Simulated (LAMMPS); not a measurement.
MD of CdTe (zinc blende) at zero pressure, 4096 atoms, as a liquid; each row is its own run.

Computed with classical MD, pair style sw, file CdTe.sw, run in LAMMPS.

| T (K) | volume (Å³/atom) |
|---|---|
| 940 | 36.554 |
| 1080 | 36.723 |
| 1220 | 37.129 |
| 1350 | 37.569 |
| 1490 | 38.258 |
| 1760 | 39.822 |
| 1890 | 40.840 |
| 2160 | 43.314 |

Fit a straight line, y = a + b x, to these rows (x is the first column, y the second) and predict the run at x = 1690.

Least squares gives a = 30.626 and b = 0.005484. At x = 1690 the fit predicts 39.893 Å³/atom. The run itself gave 39.31 ± 0.04 Å³/atom, so the fit is 1.5 % high.

Caution (rows 940; 1220): enthalpy drifts during the constant-pressure average: a transition or slow ageing; fluctuation values are void.

Caution: the real compound melts congruently only under the pressure of its own vapour and loses its more volatile element when open.

Caution (rows 940; 1080; 1220): this liquid lies under the melting point of about 1360 K that CdTe.sw gives, so it is undercooled. The 1350 K row lies about at the melting point.
